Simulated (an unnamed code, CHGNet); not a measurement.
# L1₀ (CuAu-type) CoPt: volume per atom by level of theory

No measured value is used here.

Question: Put these levels in order of the volume per atom that they give for L1₀ (CuAu-type) CoPt, smallest first: CHGNet 0.3.0, LDA (unnamed code), PBE (unnamed code).

Answer: LDA (12.59 Å³/atom), CHGNet 0.3.0 (13.39 Å³/atom), PBE (13.52 Å³/atom)

Spin-polarised runs: PBE (parallel moments), LDA (parallel moments). Density-functional levels without +SOC have no spin–orbit coupling. The unnamed code's density-functional and Hartree–Fock values are scalar-relativistic unless marked +SOC, with PAW data made under PBE.

Machine-learned potentials (CHGNet 0.3.0) are trained on DFT data: a solid inside that data is no test of them.
